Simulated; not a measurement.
Structure of amorphous hafnium silicate (Hf14O35Si4) (periodic cell): The frame is taken from the quench, at a set temperature of 300 K (mean kinetic temperature of the stretch 325 K), run with the CHGNet potential and a short-range wall. O atoms were pushed apart under 1.9 Å during the dynamics, to hinder bonds among them. The volume is set by the preparation, not predicted. It is a model cell: composition and starting density were chosen by hand, and all elements were melted together. Formal charges leave 2 electrons over. The stretch lasted under a few ps.

```xyz
53
Lattice="8.9122 0.0000 0.0000 0.0000 8.9122 0.0000 0.0000 0.0000 8.9122" Properties=species:S:1:pos:R:3 pbc="T T T"
Hf     5.6039     8.8176     0.8647
Hf     1.9872     7.5770     0.1187
Hf     1.2623     0.0885     5.4300
Hf     1.0148     5.3923     4.9832
Hf     6.5894     5.8932     4.4643
Hf     4.0361     5.0909     2.3723
Hf     3.3397     2.0639     0.9418
Hf     5.6420     2.3154     3.2928
Hf     4.0498     1.2876     6.5810
Hf     0.6110     4.8371     1.7465
Hf     7.5922     5.0281     7.4938
Hf     4.1663     4.8351     7.5708
Hf     7.3199     8.3749     6.8120
Hf     1.1945     3.1623     7.3487
O      0.1885     6.9903     1.1920
O      1.3172     4.6397     8.8082
O      4.4506     6.5734     3.9726
O      1.1111     3.7290     3.6928
O      8.7429     4.1068     6.1435
O      6.7907     7.1984     8.5511
O      5.4917     0.3050     7.6989
O      8.0420     6.4844     6.0968
O      8.0878     2.8277     8.1057
O      7.6232     5.0445     0.7272
O      3.5494     2.7887     7.9470
O      0.9924     0.9678     3.5462
O      3.4151     6.5568     8.3391
O      1.1736     8.0353     7.4119
O      3.3735     0.1607     0.7848
O      2.2738     6.0246     2.1431
O      8.7335     2.8239     1.7313
O      5.8731     5.0854     6.4493
O      5.7310     4.3677     3.4975
O      6.4302     7.2731     2.1658
O      8.4863     0.8241     6.1706
O      7.6865     0.5059     0.6229
O      4.5926     4.6189     0.5997
O      2.1330     1.7884     6.1487
O      1.5080     7.1612     4.7950
O      7.5961     2.4565     3.8470
O      6.2127     7.9137     5.1416
O      8.2919     5.5783     3.4053
O      1.2576     1.6125     0.0106
O      4.9072     0.2584     3.0233
O      3.5954     8.7260     5.3138
O      2.4437     4.6466     6.3937
O      5.4086     1.8813     1.1221
O      5.0300     2.1027     5.1632
O      3.6824     3.0158     2.7325
Si     0.2164     2.3592     3.3937
Si     4.7537     8.1572     4.2869
Si     7.5047     6.6974     1.0706
Si     8.5254     1.8231     0.4223
```

Computed with PBE, scalar-relativistic without spin-orbit coupling (plane waves to 420 eV, PAW). Sampling: the zone centre alone; Fermi-Dirac width 0.02 eV; no spin polarisation.

What static pressure (without the ions' kinetic part) does the frame have on this sampling and cutoff?

2.84 GPa

Which atoms bear the largest forces, and how large is the r.m.s. force component?

Hf7 (3.36 eV/Å along [-0.26, 0.94, 0.21]), Hf11 (2.91 eV/Å along [0.07, -0.55, 0.83]), O29 (2.37 eV/Å along [0.18, -0.97, -0.17]), Hf12 (2.17 eV/Å along [-0.83, 0.44, 0.33]), Si53 (2.09 eV/Å along [0.73, 0.59, -0.35]), O27 (1.91 eV/Å along [0.74, -0.31, -0.59]), Hf2 (1.89 eV/Å along [-0.37, -0.12, 0.92]), Hf4 (1.81 eV/Å along [-0.48, -0.83, 0.30]). The r.m.s. component is 0.74 eV/Å.
